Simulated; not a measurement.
# By hand: formation energy of Si3N4 (P6₃/m) from the elements

This concerns the formation energy of Si3N4 (P6₃/m) from the elements. Reaction: 3 Si (diamond) + 2 N2 (gas) → Si3N4 (P6₃/m). A negative value means that the right-hand side lies lower. The value is per atom of the solid.

Si3N4 (P6₃/m), 14 atoms in the cell. Conventional cell: a = 7.662 Å, b = 7.662 Å, c = 2.926 Å, α = 90.00°, β = 90.00°, γ = 120.00°.

Setting: static, neutral cells (PAW) whose structures rest at the PBE level. The program runs with its PAW set soft_1. Other levels take these structures, unless marked own geometry. A dispersion term (D3(BJ), or D4 for r2SCAN) was computed beside these levels and is taken off wherever the name lacks it.

Total energies of the cells in eV, at zero smearing width. They compare only within one column; the weights balance every element.

```tsv
cell	atoms	weight	r2SCAN (own geometry)
Si3N4 (P6₃/m)	14	+1	-6930.83987
Si (diamond)	2	−3	-1278.13233
N2 (gas)	2	−4	-769.62876
```

r2SCAN (own geometry): (-6930.83987) − 3 × (-1278.13233) − 4 × (-769.62876) = -17.928 eV; dividing by 14 atoms gives -1.28 eV/atom.

What follows from the r2SCAN (own geometry) value: A formula unit of Si3N4 has 7 atoms, so it forms with -1.2806 × 7 = -8.964 eV, or -864.9 kJ/mol at 96.485 kJ/mol per eV.
